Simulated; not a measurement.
Base system: Ni₃Sn (space group Pmmn, No. 59; a = 4.208 Å, b = 5.258 Å, c = 4.490 Å; non-magnetic; a cell from a computed database, its experimental status unchecked). Axes: x, y, z lie along a, b, c of the conventional cell.

Level of theory: plane-wave PAW DFT at the PBEsol level (unnamed code 420 eV), without spin-orbit coupling.

Modification: every lattice vector is shortened by 1.07 %, atoms relaxed at fixed cell.

Question: Predict the stress tensor and what it implies for the stiffness.

Answer: Stress of the strained cell less that of the base (GPa, compression positive):
```
    6.8     0.0     0.0
    0.0     6.6     0.0
    0.0     0.0     6.6
```

Then B = −ΔP/(ΔV/V₀) with ΔV/V₀ = -0.0318 gives secant stiffness values (nonlinear terms included at this strain): B (at held cell shape, above the free-shape value) ≈ 209 GPa.

As a check, the harmonic strain energy −½ V₀ Δσ:ε is 8.3 meV/atom; the computed energy rise is 7.9 meV/atom.

Stability against distortions was not tested. Seeded moments were not kept for the base. All final runs are without spin polarisation.
